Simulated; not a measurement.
What x(Zn) = 0.667, 8 atoms, P4/mmm does to Cu3N

Start from Cu₃N (space group Pm-3m, No. 221; a = 3.765 Å).

The other end (x = 1) is Zn₃N (space group Pm-3m, No. 221; a hypothetical phase, not in the database extracts checked): 16.82 Å³/atom, gap zero; this end may not be an ambient phase.

One thing is altered: a fraction x = 0.667 of the Cu sites is given to Zn, ordered in a cell of 8 atoms (starting symmetry P4/mmm) and fully relaxed.

Computed with DFT with PBEsol, PAW potentials and a 420 eV plane-wave cutoff, no spin-orbit coupling. k-mesh 12×12×6 (Γ-centred); smearing 0.05 eV (Fermi–Dirac), for the changed cell.

```csv
quantity,base,changed,shift
volume per atom,13.34 Å³,15.60 Å³,+2.26 Å³
shortest interatomic distance,188.2 pm,194.1 pm,+5.82 pm
band gap,zero,zero,–
mixing energy (to 0.01 eV only: unlike meshes or grids) (against an end that may be hypothetical),–,+0.05 eV/atom,–
deviation of the volume from the linear (Vegard-type) interpolation,–,-0.4 %,–
mean first-shell distances,–,"Cu–N 1.941 Å (end compound 1.882 Å), Zn–N 2.006 Å (end compound 2.033 Å)",–
```

Final structure:

```
CELL_PARAMETERS angstrom
      3.88124     0.00000     0.00000
      0.00000     3.88124     0.00000
      0.00000     0.00000     8.28590
ATOMIC_POSITIONS crystal
  N  0.00000 0.00000 0.00000
  N  0.00000 0.00000 0.50000
  Zn 0.50000 0.00000 0.00000
  Cu 0.50000 0.00000 0.50000
  Zn 0.00000 0.00000 0.25907
  Zn 0.00000 0.00000 0.74093
  Zn 0.00000 0.50000 0.00000
  Cu 0.00000 0.50000 0.50000
```

These are small ordered cells, not random alloys; other orderings at the same x differ. No phonon test of stability was made. The final runs are not spin-polarised. An odd electron count without spin: Zn3N. Zn2CuN and Zn3N have a high density of states at the Fermi level and may be magnetic at this level. Gaps under 0.05 eV, about the width of the smearing, are given as zero. The zero or small gap of Cu3N can change with the level of theory.
